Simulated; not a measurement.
Functionals compared on the (111)B surface of zinc-blende InP, P-terminated, 2x2 with 3 NH2 on 4 top atoms (bottom of the slab: 3 H on 4 bottom sites), in the program (plane waves, PAW). The structure was relaxed with PBE; the other rows are single points on it. Cutoff 420 eV (500 eV for r2SCAN).

Set-up: 44 atoms, 15.3 Å thick at the start with caps and adatoms; mesh 3x3x1; 0.025 eV smearing; dipole correction on; 8 atoms held, the rest relaxed; no symmetry held; no spin, no spin-orbit, no U. It is one candidate, not shown to be the stable structure of the face. These notes are the PBE run's.

| functional | gap of the slab on its k-mesh (eV) | highest filled level below the top vacuum level (eV) | rough cost of the single point |
|---|---|---|---|
| PBE | 0.76 | 3.91 | – |
| r2SCAN | ? | ? | very roughly 9 core-minutes |

Some entries are withheld; supply them.


- r2SCAN, gap of the slab on its k-mesh (eV): 1.11
- r2SCAN, highest filled level below the top vacuum level (eV): 4.06

The program is a code for electronic structure.
